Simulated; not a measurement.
K2NiF4: magnetic orders

Start from K$_{2}$NiF$_{4}$ (space group I4/mmm, No. 139; a = 3.981 Å, c = 12.944 Å; ferromagnetic).

Each order is relaxed in cell and atoms; arrows give the starting signs on the magnetic atoms.

Calculations: Kohn–Sham DFT with the r2SCAN+rVV10 functional, run with PAW and 500 eV plane waves, no SOC.

Notes on the quantities. gap character: in this cell's own zone, which can be folded; energy relative to the base: σ→0; to 0.01 eV only: unlike meshes or grids.

| change | band gap | gap character | energy relative to the base | largest site moment | shortest interatomic distance |
|---|---|---|---|---|---|
| base | 2.51 eV | – | 0 meV/atom | 1.73 μB | 1.990 Å |
| ↑↓ start, q = (0, 1/2, 0), 14 atoms | 2.85 eV | indirect, V₂ → M₂ | -6 meV/atom | 1.70 μB | 1.985 Å |
| non-magnetic | zero | – | +0.21 eV/atom | – | 1.942 Å |
| ↑↓ start, q = (0, 0, 1/2), 14 atoms | 3.41 eV | indirect, Y → R | -12 meV/atom | 1.68 μB | 1.985 Å |
| ↑↓ start, q = (1/2, 1/2, 1/2), 14 atoms | 2.51 eV | indirect, M → Z | 0 meV/atom | 1.73 μB | 1.990 Å |

The magnetic state is the one reached from the starting moments; the real material's order can differ, and small cells can't hold many antiferromagnetic ones. Stability against distortions was not tested. No Hubbard U is applied, and correlation can decide whether such a compound is a metal. A gap here joins edges of opposite spin (a spin-flip gap). Spin-polarised in the final run: ↑↓ start, q = (0, 1/2, 0), 14 atoms, base, ↑↓ start, q = (0, 0, 1/2), 14 atoms and ↑↓ start, q = (1/2, 1/2, 1/2), 14 atoms; the other runs are not. k-point labels follow each cell's own Brillouin zone.
